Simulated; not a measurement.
A periodic model of amorphous Al56O90H4 on silicon (001): The first 81 atoms are the crystal; the cell repeats, so the film has two interfaces. The lateral cell is the crystal's; the film's thickness and make-up were set by hand, and it can trade atoms with the crystal's faces.

The film was packed at random, melted and quenched on the CHGNet potential while the crystal's atoms were held, annealed with the faces free, and all was then relaxed with DFT. O atoms were pushed apart under 1.9 Å during the dynamics, to hinder bonds among them. The hot cell started wider than the set density and was brought back towards it in steps. It is the lowest in DFT energy of 8 quenches. It is a model cell: composition and starting density were chosen by hand. No dispersion term was used.

```xyz
231
Lattice="11.6036 0.0000 0.0000 0.0000 11.6036 0.0000 0.0000 0.0000 25.1656" Properties=species:S:1:pos:R:3 pbc="T T T"
Si    10.7222     0.5075     0.6792
Si    10.3125     4.5132    24.6014
Si    11.3624     8.7614    24.7068
Si     3.8729     0.0885     0.3368
Si     3.3643     3.7332     0.0728
Si     4.3504     7.7019     0.0918
Si     8.3488     0.0854     0.3826
Si     8.1415     3.7669     0.2469
Si     6.7622     7.8962     0.1227
Si    11.2352     2.4149     1.9379
Si    11.2592     4.9061     1.5805
Si    11.3351     9.9495     1.5698
Si     3.4962     1.9665     1.6249
Si     3.7308     5.7423     1.2528
Si     3.7855     9.6153     1.4306
Si     7.6678     1.9386     1.6763
Si     7.3888     5.8254     1.1750
Si     7.5653     9.7033     1.4920
Si     1.6241     1.8585     3.0272
Si     1.7084     5.6642     2.6277
Si     1.7657     9.6157     2.7445
Si     5.5624     1.9003     2.8427
Si     5.5874     5.7484     2.7248
Si     5.6455     9.6935     2.8664
Si     9.3920     1.9098     3.2630
Si     9.3439     5.7097     2.7407
Si     9.4514     9.5395     2.9061
Si     1.7239    11.4456     4.2417
Si     1.7174     3.8599     4.2090
Si     1.6919     7.6083     4.0593
Si     5.5568    11.5528     4.2554
Si     5.5655     3.8421     4.1571
Si     5.6271     7.6800     4.1249
Si     9.4417    11.4249     4.3333
Si     9.3303     3.9386     4.3582
Si     9.5335     7.5782     4.1922
Si    11.4195    11.4011     5.6133
Si    11.3718     3.8245     5.5604
Si    11.4458     7.5910     5.5805
Si     3.6293    11.4922     5.6209
Si     3.6424     3.8074     5.5242
Si     3.6479     7.6228     5.4675
Si     7.4918    11.4582     5.6169
Si     7.4073     3.8058     5.6192
Si     7.5557     7.6148     5.4980
Si    11.4589     1.8099     6.8144
Si    11.4036     5.6753     7.0007
Si    11.4212     9.4882     7.0128
Si     3.6746     1.8743     6.8762
Si     3.6535     5.7022     6.8867
Si     3.6002     9.4977     6.9500
Si     7.5512     1.8205     6.8737
Si     7.4192     5.7366     6.9014
Si     7.5543     9.4864     6.9359
Si     1.7498     1.8074     8.2306
Si     1.7763     5.6936     8.3310
Si     1.6909     9.4571     8.4585
Si     5.6288     1.8033     8.1857
Si     5.5403     5.6713     8.2867
Si     5.5920     9.4487     8.2207
Si     9.5412     1.7335     8.1319
Si     9.3482     5.6135     8.2108
Si     9.4811     9.4141     8.3646
Si     1.8034    11.5224     9.6553
Si     1.7506     3.7196     9.6258
Si     1.5410     7.4712     9.8949
Si     5.5305    11.4353     9.4504
Si     5.8099     3.6900     9.6235
Si     5.4241     7.5731     9.6173
Si     9.4494    11.4613     9.5974
Si     9.5485     3.6333     9.4796
Si     9.3868     7.4146     9.6866
Si    11.3978     0.0195    10.9542
Si    11.4051     4.1697    10.8515
Si    11.1725     6.5596    11.0396
Si     3.7776    11.5098    11.0266
Si     3.8122     3.3496    10.7573
Si     3.5713     7.4824    11.1032
Si     7.4291     0.3567    10.7377
Si     7.8161     2.7198    10.8252
Si     7.3541     7.3508    10.9179
Al     2.8913     7.3532    16.5056
Al     3.0432     9.1969    13.8953
Al     7.4690     2.5028    13.7644
Al     9.8098     5.3501    17.9098
Al     1.1248     6.8527    14.1426
Al     8.2328     0.2073    23.1200
Al     4.4354     6.8179    19.4714
Al    10.4774     3.0191    12.8565
Al     9.5592     7.4932    22.5807
Al     3.5033     8.8596    21.9531
Al     1.6306     4.1003    23.5345
Al     5.8062     4.9373    24.0754
Al     0.9758     7.0648    18.3967
Al     6.7850     8.8600    23.0085
Al    11.5043     0.3077    18.2904
Al     3.8933     5.1768    13.4851
Al     5.1073     2.8429    18.3037
Al     1.2053    11.3897    23.5612
Al     1.8782     7.2284    23.4508
Al     2.7143     1.8886    21.5137
Al     2.0988    11.1833    20.2323
Al    11.2190     1.9288    22.8927
Al     5.2726     5.6913    15.6749
Al     2.0700     5.0070    20.8669
Al     1.8579     4.2533    17.7062
Al     8.2102     8.4661    15.0495
Al     7.3290     9.8805    12.9912
Al     0.6627     2.0629    15.8314
Al     4.2900     2.6027    15.7039
Al     7.5633     3.7457    16.2774
Al     7.7155    10.2418    20.4575
Al    11.2919     3.2089    19.7224
Al     4.3107    11.3325    22.8049
Al     7.9879     3.3683    19.5560
Al     0.7053     0.1065    13.5159
Al     9.6328     0.9543    20.5808
Al     5.7691    11.3091    18.3734
Al     0.3974     7.5883    20.9454
Al    10.4733    10.5807    16.1236
Al     6.9518     6.0229    21.2788
Al    10.2275     6.3623    13.5691
Al     3.6243     9.1526    18.5600
Al     3.2232     0.1949    14.7990
Al    10.7795     9.6879    20.1905
Al     8.3525     1.2034    16.9401
Al     7.8733     9.5520    17.5673
Al     7.2832     5.7162    13.5563
Al     5.1099     2.1850    12.7517
Al    10.7523     4.3140    15.2966
Al    10.6562     9.5069    13.2981
Al     5.9131     2.0509    23.8587
Al     9.7440     4.6814    21.5267
Al     2.9396     1.1126    18.0848
Al     5.3931     9.0534    15.8919
Al     7.0225     6.7521    18.0483
Al     6.2864     1.4808    20.8067
O      8.0442     4.6128    21.0106
O      6.3660    11.3700    20.1014
O      9.3437     4.4701    16.4288
O      1.7719     8.1890    21.9567
O      4.1078    10.0738    15.0647
O      0.0956    10.3022    17.3606
O      7.6852     9.0573    19.2104
O     10.9744     2.6026    14.6360
O      9.7832     0.8952    22.3634
O      6.5788     5.4117    16.8599
O      2.3778     1.3222    19.9006
O     11.4835     5.8813    14.8984
O      8.5256     6.8520    14.3292
O      5.1054     9.8187    17.6211
O      7.0403     8.1554    16.7549
O      8.9503     9.4444    13.6374
O      3.8021     5.4756    20.6001
O      9.9197     8.1799    24.1546
O     11.3379     6.0603    17.7832
O      0.6811     3.6926    16.4944
O      5.7659     2.9324    16.6557
O      6.8548     1.2619    22.5414
O      1.2480     3.9684    19.4428
O      2.9057    10.6127    21.7205
O      8.6282     6.4133    18.5656
O      0.4864     9.8498    23.7031
O      4.1699     3.8104    12.3812
O     11.5305     3.4638    23.8821
O     11.1052    10.7868    14.5241
O      8.6752     2.5836    12.4059
O      2.3253     3.5242    21.9396
O      7.9957     2.7262    17.8486
O      8.0002     1.9290    15.3821
O      7.7893     7.4859    22.0664
O      7.0688     8.6843    11.8063
O      0.3799    10.9663    19.9250
O     10.0183     0.4683    17.0372
O      4.6770     3.3686    24.1413
O      8.1334     1.7852    20.3625
O     11.5803     8.3516    19.3588
O     10.8121     1.5498    19.4117
O      7.3030    11.4939    12.3449
O      3.5804     8.3932    12.4649
O     11.5353     0.7944    24.3630
O      6.2046     6.4981    19.7070
O      5.1205     9.6770    22.6104
O      2.8964    11.4716    24.1122
O      2.2813     5.9328    17.3538
O      1.4047     6.4363    20.0493
O      6.6624     9.3441    14.6086
O      9.8614     4.5931    13.6125
O     11.4589     1.1601    12.2543
O      2.3169     5.8354    13.4286
O      4.4127     1.3155    21.8733
O      2.1483     8.0364    15.0058
O      3.3501     3.1732    17.8577
O      9.1752     9.4079    16.3353
O     10.6138     8.6666    21.6367
O      1.5006     5.6660    22.6700
O      7.3499    11.3360    17.4498
O     10.2932     6.3421    20.9854
O      4.0693     4.3748    15.1954
O      7.0993     3.4590    24.0818
O      1.1355     1.2435    17.4472
O      9.8417     5.4289    23.2177
O      6.0767     3.0686    19.7992
O      9.8189     4.1016    19.2924
O      5.5159     6.0219    13.9063
O     11.3069     7.9586    13.7005
O      7.7965    10.2193    22.2696
O      3.9884     8.4436    20.2614
O      4.5836     7.3769    15.9675
O      0.8004     7.4761    24.7718
O      3.5746     7.7799    23.6667
O     10.8181     3.2195    21.4878
O      2.1893    10.7165    13.6343
O      7.2634     4.1749    14.4878
O      7.4816     5.9762    11.8413
O      2.1245     8.4382    17.7299
O      5.1849     0.4566    24.4168
O      3.5428     1.0389    16.3798
O      1.2080     1.1331    22.3155
O      5.7139     5.5174    22.4059
O     11.4850    10.2982    11.9829
O      9.3935    10.8444    20.1020
O      4.2816     1.5819    14.1775
O      4.7826     1.1217    18.6022
O      4.0463     1.7062    11.3007
O      2.9326    10.7864    18.7463
O      1.5846     1.1755    14.6604
H      3.8665     6.0351    11.4792
H      0.8549     9.6660    17.4641
H      9.8328     6.5894    20.1263
H      4.4788     5.2999    21.3435
```

Computed with PBE, scalar-relativistic without spin-orbit coupling (plane waves to 420 eV, PAW). Sampling: a 2×2×1 Γ-centred mesh; Fermi-Dirac width 0.05 eV; no spin polarisation. On the 2D mesh stress components reach 1.6 GPa and force components 0.18 eV/Å. The crystal spans z = 24.6 to 11.1 Å across the cell's face (c = 25.2 Å).

The simulated quench (nominally 650 K/ps over its main leg) is rapid and tends to freeze in more defects than a deposited or slowly cooled glass has. Values belong to this one cell and scatter from quench to quench.

log10 of the states by slice (weights in the atoms' Voronoi cells, binned by the atoms' height, so a slice that holds no atoms shows 0 at every energy, which is no true lack of states there; states per eV and 1 Å slice, plus 0.01; Gaussian width 0.15 eV), x = z in Å, y = E - EF in eV:

```
|8886899098877766676777776|
|8886898088866666676777776|
|8886888088866666666776776|
|8886888088866665665666776|
|8886888088866655665666776|
|8886888088766555555656776|
|8886888088765544554656776|
|8886877077755543454555676|
|8875777077745443343545676|
|7875776066634321221334565|
|6765665054422110010223454|
|3442444034522210000000131|
|5551445056744432232422352|
|5552555066743534465754462|
|5553666067754644454643352|
|5665677078756532121211243|
|6765777078756541100002344|
|7876888088866542100113555|
|8886888088867652210113555|
|8886888088867642210113566|
|8886888088866652241224566|
|8886888099876763374424576|
|8886889098777874585534576|
|8886888088777875785535576|
|8886888088787886887746676|
|7886888088787897888867687|
|7886888088788897888977787|
|7886888088788898898987887|
|7886888088788998997988887|
|7876877078789998997989987|
|7775777077789998998989997|
|7775767077788998998989998|
|7765667077788998998989998|
|7765777077788998998989998|
|7765777077788998998989997|
|7765777077788898998989997|
```
Scale: ten equal steps from -2.000 (start of '0') to 1.136 (end of '9'), in the order '0123456789'; x runs from 0.503 to 24.7, y from -6.00 (bottom) to 2.75 (top).

The film has filled gap states; no band offsets are read from this model.
